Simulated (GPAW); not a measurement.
## A short convergence ladder for Pb (Fm-3m, 1 atom in the cell)

```xyz
1
Lattice="0.0000 2.4676 2.4676 2.4676 0.0000 2.4676 2.4676 2.4676 0.0000" Properties=species:S:1:pos:R:3 pbc="T T T"
Pb     0.0000     0.0000     0.0000
```

Base method: PBE, GPAW PAW datasets PBE (gpaw-data 1.0.1) (plane waves; GPAW).

Base settings: mode = pw; ecut = 600 eV; xc = PBE; kpts = 4 4 4; mesh shift (steps) = 0 0 0; occupations.name = methfessel-paxton; occupations.width = 0.1 eV; occupations.order = 0; nbands = -5; convergence.density = 1e-05 e/electron.

**The relaxed cell against the cutoff**

In this ladder: optimizer = LBFGS; fmax = 0.03 eV/Å.

The mesh stays at the base's, so the ladder's end is converged at best in this setting alone.

Only quantities that move along the ladder and can be compared are tabulated. At 420 eV the starting cell already met the force threshold, so the volume there is the starting one and only roughly the one of zero computed stress at that cutoff.

```csv
ecut,relaxed volume (Å³/atom),relaxation steps
300 eV,27.462,3
360 eV,28.501,3
420 eV,30.050,0
510 eV,31.228,2
600 eV,31.362,2
720 eV,31.360,2
900 eV,31.358,2
1200 eV,31.359,2
```

Coarsest ecut that holds the relaxed volume within 0.031 Å³/atom of the last step, with all finer ones: 600 eV; the step before is off by 0.13 Å³/atom.

At the lowest cutoff the cell relaxes to a volume 12 % smaller than at the highest. This is an artefact of the incomplete basis (Pulay stress): the relaxation follows the computed stress, and where that vanishes need not be the energy minimum at a low cutoff.

On the base run: the starting cell has typed, rounded lattice constants, without a prior relaxation at this level. Its lattice was rescaled by up to half a per cent. Without a gap this mesh is coarse (it stands for a supercell whose shortest vector is 14 Å).
